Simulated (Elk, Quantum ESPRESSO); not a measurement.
# Code comparison for TbSiRh (Cmcm, 6 atoms in the cell)

Self-consistent single point.

```yaml
crystal:
  lattice:
    - [2.13969, 5.11937, 0.00000]
    - [-2.13969, 5.11937, 0.00000]
    - [0.00000, 0.00000, 5.26115]
  atoms:
    - { symbol: Tb, position: [0.28666, 0.28666, 0.75000], spin: 6.0 }
    - { symbol: Tb, position: [0.71334, 0.71334, 0.25000], spin: 6.0 }
    - { symbol: Si, position: [0.00000, 0.00000, 0.50000] }
    - { symbol: Si, position: [0.00000, 0.00000, 0.00000] }
    - { symbol: Rh, position: [0.42749, 0.42749, 0.25000] }
    - { symbol: Rh, position: [0.57251, 0.57251, 0.75000] }
```
(The spins are starting values, not results.)

All programs got the same cell, k-point mesh and kind of occupations, and the same starting moments (in Quantum ESPRESSO's words: occupations = smearing; smearing = fd; degauss = 0.0036749 Ry; nspin = 2; K_POINTS = automatic 4 4 3 0 0 0); potentials, basis and cutoffs are each program's usual ones.

```json
[
 {"code": "Quantum ESPRESSO", "model": "PBEsol, SSSP 1.1.2 efficiency (PBE) pseudopotentials", "size of the net moment (μB/atom)": "2.01", "cutoff": "60 Ry"},
 {"code": "Elk", "model": "PBEsol, all-electron FP-LAPW, Elk's shipped species files, default APW+lo basis", "size of the net moment (μB/atom)": "2.01", "cutoff": "rgkmax 7"}
]
```

The spread over the programs that give each value: size of the net moment within 0.00 μB/atom.

The starting cell comes from a database of computed structures (which also holds hypothetical and non-ambient phases and stackings), without a prior relaxation at this level. Its lattice was rescaled by a random factor within 2.5 % of one. On Quantum ESPRESSO's run: Spin-orbit coupling is off. The magnetic order is the one reached from the typed start; others were not searched systematically. With U or open f shells several self-consistent states can exist. The f electrons are in the valence without U or exact exchange, which can misplace them near the Fermi level. Spin-orbit terms, which matter for f shells, are left out. With a pressure of about -11 GPa the cell is away from its equilibrium volume at this level. Without a gap this mesh is coarse (it stands for a supercell whose shortest vector is 16 Å).

Question: Do the programs differ here, what could make them differ, and what cannot be compared?

Answer: The net moments agree to the digits shown. In other quantities, differences can come from the potentials, where these differ, and from what each basis and cutoff leave unconverged. The zero of total energies and Fermi levels follows the potentials and each program's conventions, so they are not compared here. Elk treats all electrons, but the usual bases taken here (sphere radii, linearisation, local orbitals, empty states) were not tested for convergence, so the values are no reference for the others. Site moments depend on each program's spheres or projections; the total moment of the cell does not.

Left out of this page: unnamed code (with a known weakness of the program).
